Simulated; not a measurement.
Step 1 of the relaxation of Hf on the Al site in wurtzite AlN, charge 0: positions (Å) and forces (eV/Å). Method: PBE, PAW (plane waves to 420 eV). 2×2×2 shifted k-points, spin-polarised from a moment of 1 μB. The relaxation began from the geometry relaxed at the charge before, with small random moves. Other starts of this defect can end lower.

```
96
Lattice="9.3908 0.0000 0.0000 0.0000 10.8435 0.0000 0.0000 0.0000 10.0363" Properties=species:S:1:pos:R:3:forces:R:3 pbc="T T T"
Hf     0.0046     1.8149     4.9160   -0.1757   -1.3795    0.6518
Al    -0.0274     3.6957     2.4479    0.3729   -0.4916    0.3363
Al     1.6189     0.9083     2.4306   -0.6847   -0.2535    0.4294
Al     1.5941     4.5822     5.0480   -0.4944   -0.5617   -0.5966
N     -0.0161     1.8299     1.9443    0.2118   -0.2055    0.1602
N     -0.0307     3.7368     4.3715    0.4815    2.0473   -0.3102
N      1.6701     0.8679     4.3602    0.9614   -0.8952   -0.6932
N      1.5740     4.5325     1.9001    0.0574    0.1137   -0.0976
Al     0.0010     1.8108    10.0509   -0.1281    0.1367   -0.3847
Al    -0.0080     3.6889     7.5695    0.3158   -1.6039   -0.1664
Al     1.5717     0.8582     7.5792   -0.0475    0.6697   -0.6843
Al     1.5747     4.5367    10.0247   -0.0819   -0.2744    0.0657
N      0.0283     1.8084     7.0231   -0.5132    0.2810    0.6408
N      0.0010     3.6218     9.4629   -0.1011    0.3131    0.3396
N      1.5671     0.9055     9.4677    0.0883   -0.2203    0.3371
N      1.5503     4.4864     6.9245    0.4053    0.9668    0.3702
Al    -0.0083     7.2341     5.0055    0.1679   -0.2726   -0.0041
Al    -0.0003     9.0359     2.4950    0.1025   -0.1653    0.2168
Al     1.5739     6.3406     2.4941   -0.1315   -0.1105    0.1610
Al     1.5629     9.8953     4.9984    0.2442    0.6829    0.5448
N     -0.0047     7.2241     1.9044    0.0885    0.1334   -0.1217
N      0.0199     9.0298     4.4348   -0.4601   -0.2380   -0.8269
N      1.5679     6.3548     4.4078    0.1904    0.0854    0.0147
N      1.5659     9.9271     1.8962    0.0643    0.0426    0.0308
Al     0.0016     7.2255    10.0236   -0.2059    0.0079    0.0323
Al    -0.0040     9.0323     7.5119   -0.3434    0.1850   -0.0160
Al     1.5624     6.3317     7.5182    0.0197   -0.1615   -0.1214
Al     1.5677     9.9258    10.0263   -0.0623    0.0106   -0.0725
N      0.0020     7.2299     6.9154   -0.1496   -0.0480    0.0851
N     -0.0052     9.0301     9.4260    0.0236    0.0295    0.0873
N      1.5584     6.3299     9.4297    0.1408    0.0500   -0.0709
N      1.5392     9.9203     6.9359    0.7160   -0.0660   -0.1210
Al     3.1886     1.7828     4.9959   -0.5728    0.5541    0.4806
Al     3.1266     3.6229     2.4927    0.0138   -0.0175    0.4265
Al     4.6879     0.9027     2.4892    0.2246    0.1046    0.0477
Al     4.6925     4.5159     5.0109    0.3600   -0.2545   -0.1798
N      3.1349     1.8139     1.8977    0.4000    0.2788   -0.2893
N      3.1363     3.6090     4.4465   -0.2291    0.0763   -0.5594
N      4.6914     0.9014     4.4039   -0.0178   -0.5026   -0.3199
N      4.6964     4.5199     1.9017   -0.1647    0.0609   -0.0579
Al     3.1371     1.8110    10.0245    0.0502    0.0814   -0.0960
Al     3.1284     3.6189     7.5231   -0.0060   -0.5199   -0.2599
Al     4.6947     0.8946     7.5168    0.0959    0.2641   -0.0085
Al     4.6966     4.5223    10.0272   -0.0285   -0.0730   -0.0313
N      3.1536     1.7955     6.9088   -0.4175   -0.0923    0.3514
N      3.1329     3.6146     9.4277   -0.0344    0.1282    0.1104
N      4.6870     0.9025     9.4277    0.0683   -0.1257    0.0483
N      4.6959     4.5127     6.9128   -0.0039    0.2332    0.1941
Al     3.1400     7.2299     5.0066   -0.0259   -0.1048    0.0147
Al     3.1386     9.0253     2.4968   -0.0709    0.0948   -0.0222
Al     4.6958     6.3270     2.4929   -0.0402   -0.1461    0.0769
Al     4.6888     9.9376     5.0032    0.2141   -0.0071    0.0660
N      3.1325     7.2273     1.9007    0.0657    0.0454   -0.1310
N      3.1516     9.0170     4.4057   -0.2371    0.1287    0.0207
N      4.6894     6.3080     4.4058    0.0667    0.1769    0.0405
N      4.6968     9.9452     1.9034   -0.0806   -0.0711   -0.0534
Al     3.1286     7.2251    10.0236    0.1085    0.1332   -0.0609
Al     3.1327     9.0349     7.5176   -0.2152   -0.0301   -0.0132
Al     4.6934     6.3179     7.5146    0.0084    0.0233   -0.0486
Al     4.6970     9.9399    10.0264   -0.0583    0.0326   -0.0672
N      3.1284     7.2241     6.9224    0.0679   -0.0064   -0.0052
N      3.1330     9.0393     9.4301    0.0487   -0.1469    0.0750
N      4.6966     6.3237     9.4235   -0.1063    0.0047    0.0565
N      4.6914     9.9376     6.9212   -0.0084   -0.0598   -0.0850
Al     6.2068     1.7778     4.9991    0.3749    0.6568    0.3804
Al     6.2495     3.6193     2.4956    0.2433   -0.1058    0.0357
Al     7.7923     0.8490     2.4232   -0.2303    0.9905    0.6615
Al     7.8140     4.6020     5.0271   -0.0888   -0.7614   -0.1703
N      6.2419     1.8196     1.8934   -0.0331   -0.1823   -0.2009
N      6.2831     3.5938     4.3888   -0.2844    0.4614    0.6072
N      7.6907     0.8646     4.3648   -0.3065   -1.0767   -0.7616
N      7.8099     4.5363     1.8923   -0.3978    0.2695   -0.1709
Al     6.2402     1.8164    10.0254    0.0415   -0.0367   -0.0147
Al     6.2544     3.6215     7.5228    0.2395    0.0055   -0.1341
Al     7.8038     0.8517     7.5739    0.5241    1.0853   -0.6903
Al     7.8050     4.5342    10.0215    0.1504   -0.1795    0.0421
N      6.2534     1.8394     6.9356    0.1623   -0.7329   -0.1240
N      6.2520     3.6137     9.4253    0.0415    0.1633    0.0951
N      7.8161     0.9038     9.4646   -0.0552   -0.2347    0.3391
N      7.8571     4.5259     6.9392   -0.8594    0.3514   -0.1409
Al     6.2432     7.2314     5.0066   -0.0809   -0.0658   -0.0333
Al     6.2441     9.0242     2.4901    0.0979   -0.0010    0.2155
Al     7.8197     6.3413     2.4956   -0.1175   -0.0861   -0.0482
Al     7.8267     9.8849     5.0104   -0.1435    0.9671    0.0203
N      6.2482     7.2257     1.8926    0.0826    0.0948   -0.0451
N      6.2427     9.0151     4.4076    0.0609    0.0517   -0.1275
N      7.8104     6.3569     4.4019   -0.1410    0.3551    0.0297
N      7.8222     9.9225     1.9002   -0.0288   -0.4886   -0.1795
Al     6.2552     7.2331    10.0177   -0.0167   -0.0843    0.0137
Al     6.2533     9.0340     7.5188    0.0205    0.0499   -0.1660
Al     7.8184     6.3373     7.5127    0.1295    0.0182    0.1143
Al     7.8229     9.9207    10.0289   -0.0043    0.0996   -0.1528
N      6.2583     7.2303     6.9217   -0.1029   -0.0576   -0.0551
N      6.2564     9.0331     9.4223   -0.0094    0.0635    0.1811
N      7.8176     6.3277     9.4267    0.0698    0.1600   -0.0444
N      7.7979     9.9569     6.8985    0.1132   -0.8221    0.5869
```

The cell's energy here lies 0.73 eV above the relaxed end, reached after 8 steps.
